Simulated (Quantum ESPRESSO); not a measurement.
## Input and output of a self-consistent single point for Si3N4 (Fd-3m, 14 atoms in the cell) (Quantum ESPRESSO)

Method of the run: PBE, GBRV 1.5 ultrasoft (PBE) pseudopotentials (plane waves; Quantum ESPRESSO).

Input:

```fortran
&CONTROL
 calculation = 'scf'
 prefix = 'Si3N4'
 outdir = './tmp'
 pseudo_dir = './'
 tprnfor = .true.
 tstress = .true.
/
&SYSTEM
 ibrav = 0
 nat = 14
 ntyp = 2
 ecutwfc = 40
 ecutrho = 200
 occupations = 'smearing'
 smearing = 'fermi-dirac'
 degauss = 0.0099958
/
&ELECTRONS
 conv_thr = 1.0d-8
 mixing_beta = 0.4
/
ATOMIC_SPECIES
Si    28.0850  si_pbe_v1.uspp.F.UPF
N     14.0070  n_pbe_v1.2.uspp.F.UPF
CELL_PARAMETERS {angstrom}
   0.0000000000     3.9970670000     3.9970670000
   3.9970670000     0.0000000000     3.9970670000
   3.9970670000     3.9970670000     0.0000000000
ATOMIC_POSITIONS {crystal}
Si    0.1250000000    0.1250000000    0.1250000000
Si    0.6250000000    0.1250000000    0.1250000000
Si    0.1250000000    0.6250000000    0.1250000000
Si    0.1250000000    0.1250000000    0.6250000000
Si    0.7500000000    0.7500000000    0.7500000000
Si    0.5000000000    0.5000000000    0.5000000000
N     0.3626000000    0.3626000000    0.3626000000
N     0.9122000000    0.3626000000    0.3626000000
N     0.3626000000    0.9122000000    0.3626000000
N     0.3626000000    0.3626000000    0.9122000000
N     0.8874000000    0.8874000000    0.8874000000
N     0.3378000000    0.8874000000    0.8874000000
N     0.8874000000    0.3378000000    0.8874000000
N     0.8874000000    0.8874000000    0.3378000000
K_POINTS {automatic}
7 7 7  0 0 0
```

Output, abridged:

```
     Message from routine setup:
     using ibrav=0 with symmetry is DISCOURAGED, use correct ibrav instead
     G-vector sticks info
     --------------------
     sticks:   dense  smooth     PW     G-vecs:    dense   smooth      PW
     Sum        1573    1261    367                41151    29603    4645

     bravais-lattice index     =            0
     lattice parameter (alat)  =      10.6821  a.u.
     unit-cell volume          =     861.8881 (a.u.)^3
     number of atoms/cell      =           14
     number of atomic types    =            2
     number of electrons       =        64.00
     number of Kohn-Sham states=           38
     kinetic-energy cutoff     =      40.0000  Ry
     charge density cutoff     =     200.0000  Ry
     scf convergence threshold =      1.0E-08
     mixing beta               =       0.4000
     number of iterations used =            8  plain     mixing
     Exchange-correlation= SLA  PW   PBE  PBE
                           (   1   4   3   4   0   0   0)

     crystal axes: (cart. coord. in units of alat)
               a(1) = (   0.000000   0.707107   0.707107 )
               a(2) = (   0.707107   0.000000   0.707107 )
               a(3) = (   0.707107   0.707107   0.000000 )

     reciprocal axes: (cart. coord. in units 2 pi/alat)
               b(1) = ( -0.707107  0.707107  0.707107 )
               b(2) = (  0.707107 -0.707107  0.707107 )
               b(3) = (  0.707107  0.707107 -0.707107 )

     ./si_pbe_v1.uspp.F.UPF
     Pseudo is Ultrasoft + core correction, Zval =  4.0
     Using radial grid of  899 points,  6 beta functions with:
     Q(r) pseudized with  8 coefficients,  rinner =    0.900   0.900   0.900
                                                       0.900   0.900

     ./n_pbe_v1.2.uspp.F.UPF
     Pseudo is Ultrasoft + core correction, Zval =  5.0
     Using radial grid of  729 points,  4 beta functions with:
     Q(r) pseudized with  8 coefficients,  rinner =    0.900   0.900   0.900

     atomic species   valence    mass     pseudopotential
     Si                4.00    28.08500     Si( 1.00)
     N                 5.00    14.00700     N ( 1.00)

     48 Sym. Ops., with inversion, found (24 have fractional translation)

   Cartesian axes

     site n.     atom                  positions (alat units)
         1        Si     tau(   1) = (   0.1767767   0.1767767   0.1767767  )
         2        Si     tau(   2) = (   0.1767767   0.5303301   0.5303301  )
         3        Si     tau(   3) = (   0.5303301   0.1767767   0.5303301  )
         4        Si     tau(   4) = (   0.5303301   0.5303301   0.1767767  )
         5        Si     tau(   5) = (   1.0606602   1.0606602   1.0606602  )
         6        Si     tau(   6) = (   0.7071068   0.7071068   0.7071068  )
         7        N      tau(   7) = (   0.5127938   0.5127938   0.5127938  )
         8        N      tau(   8) = (   0.5127938   0.9014197   0.9014197  )
         9        N      tau(   9) = (   0.9014197   0.5127938   0.9014197  )
        10        N      tau(  10) = (   0.9014197   0.9014197   0.5127938  )
        11        N      tau(  11) = (   1.2549731   1.2549731   1.2549731  )
        12        N      tau(  12) = (   1.2549731   0.8663472   0.8663472  )
        13        N      tau(  13) = (   0.8663472   1.2549731   0.8663472  )
        14        N      tau(  14) = (   0.8663472   0.8663472   1.2549731  )

     number of k points=    20  Fermi-Dirac smearing, width (Ry)=  0.0100
                       cart. coord. in units 2pi/alat
        k(    1) = (   0.0000000   0.0000000   0.0000000), wk =   0.0058309
        k(    2) = (   0.1010153   0.1010153  -0.1010153), wk =   0.0466472
        k(    3) = (   0.2020305   0.2020305  -0.2020305), wk =   0.0466472
   [... 17 lines left out ...]

     Dense  grid:    41151 G-vectors     FFT dimensions: (  60,  60,  60)

     Smooth grid:    29603 G-vectors     FFT dimensions: (  48,  48,  48)

     Initial potential from superposition of free atoms

     starting charge      63.9959, renormalised to      64.0000

     Self-consistent Calculation

     iteration #  1     ecut=    40.00 Ry     beta= 0.40
     Davidson diagonalization with overlap
     ethr =  1.00E-02,  avg # of iterations =  3.5

     total energy              =    -218.88400381 Ry
     estimated scf accuracy    <       3.28851152 Ry

     iteration #  2     ecut=    40.00 Ry     beta= 0.40
     Davidson diagonalization with overlap
     ethr =  5.14E-03,  avg # of iterations =  2.0

     total energy              =    -219.57929739 Ry
     estimated scf accuracy    <       0.09918700 Ry

     iteration #  3     ecut=    40.00 Ry     beta= 0.40
     Davidson diagonalization with overlap
     ethr =  1.55E-04,  avg # of iterations =  6.2

     total energy              =    -219.58731361 Ry
     estimated scf accuracy    <       0.03522996 Ry

   [... 6 blocks of this kind left out ...]

     iteration # 10     ecut=    40.00 Ry     beta= 0.40
     Davidson diagonalization with overlap
     ethr =  4.15E-10,  avg # of iterations =  2.0

     total energy              =    -219.59002161 Ry
     estimated scf accuracy    <       0.00000002 Ry

     iteration # 11     ecut=    40.00 Ry     beta= 0.40
     Davidson diagonalization with overlap
     ethr =  2.90E-11,  avg # of iterations =  2.2

     End of self-consistent calculation

          k = 0.0000 0.0000 0.0000 (  3695 PWs)   bands (ev):

    -8.3623  -5.4602  -4.3269  -4.3269  -4.3269  -3.5390  -3.5390  -3.5390
     0.0130   1.0336   1.4411   1.4411   1.4411   3.0754   3.0754   5.9733
     5.9733   5.9733   7.6077   7.6077   7.6077   8.2387   8.2387   8.2387
     8.8732   8.8732   9.6742   9.6742   9.6742   9.7226   9.7226   9.7226
    12.9669  12.9669  12.9669  13.3501  14.1664  15.7933

          k = 0.1010 0.1010-0.1010 (  3689 PWs)   bands (ev):

    -8.2664  -5.5729  -4.5623  -4.3121  -4.3121  -3.5956  -3.5956  -3.5494
     0.2631   1.1574   1.5661   1.5661   1.8787   3.2435   3.2435   5.5962
     5.9226   5.9226   7.3065   7.3065   7.6600   7.7973   8.1843   8.1843
     8.7625   8.7625   9.1729   9.4703   9.4703   9.5870   9.7219   9.7219
    13.1793  13.3071  13.3071  13.7959  14.5007  16.1202

   [... 18 blocks of this kind left out ...]

     the Fermi energy is    11.5741 ev

!    total energy              =    -219.59002162 Ry
     estimated scf accuracy    <          3.6E-09 Ry
     smearing contrib. (-TS)   =      -0.00000043 Ry
     internal energy E=F+TS    =    -219.59002119 Ry

     The total energy is F=E-TS. E is the sum of the following terms:
     one-electron contribution =      11.81059460 Ry
     hartree contribution      =      39.69895912 Ry
     xc contribution           =     -70.34803899 Ry
     ewald contribution        =    -200.75153592 Ry

     convergence has been achieved in  11 iterations

     Forces acting on atoms (cartesian axes, Ry/au):

     atom    1 type  1   force =     0.00000000    0.00000000   -0.00000000
     atom    2 type  1   force =    -0.00000000    0.00000000   -0.00000000
     atom    3 type  1   force =    -0.00000000   -0.00000000    0.00000000
     atom    4 type  1   force =     0.00000000   -0.00000000   -0.00000000
     atom    5 type  1   force =     0.00000000   -0.00000000   -0.00000000
     atom    6 type  1   force =    -0.00000000    0.00000000    0.00000000
     atom    7 type  2   force =     0.04849145    0.04849145    0.04849145
     atom    8 type  2   force =     0.04849145   -0.04849145   -0.04849145
     atom    9 type  2   force =    -0.04849145    0.04849145   -0.04849145
     atom   10 type  2   force =    -0.04849145   -0.04849145    0.04849145
     atom   11 type  2   force =    -0.04849145   -0.04849145   -0.04849145
     atom   12 type  2   force =    -0.04849145    0.04849145    0.04849145
     atom   13 type  2   force =     0.04849145   -0.04849145    0.04849145
     atom   14 type  2   force =     0.04849145    0.04849145   -0.04849145

     Total force =     0.237559     Total SCF correction =     0.000024

          total   stress  (Ry/bohr**3)                   (kbar)     P=     -155.10
  -0.00105434   0.00000000   0.00000000         -155.10        0.00        0.00
   0.00000000  -0.00105434   0.00000000            0.00     -155.10        0.00
   0.00000000   0.00000000  -0.00105434            0.00        0.00     -155.10

   JOB DONE.
```

The run converged in 11 iterations.

The starting cell was generated: these elements placed on a structure prototype, without a prior relaxation; it need not be a known phase or ordering of this composition. Its lattice was rescaled by a random factor within 2.5 % of one. With a pressure of about -16 GPa the cell is away from its equilibrium volume at this level. Forces in this geometry exceed 1 eV/Å.

Cost on one core of a shared machine: roughly 80 s.
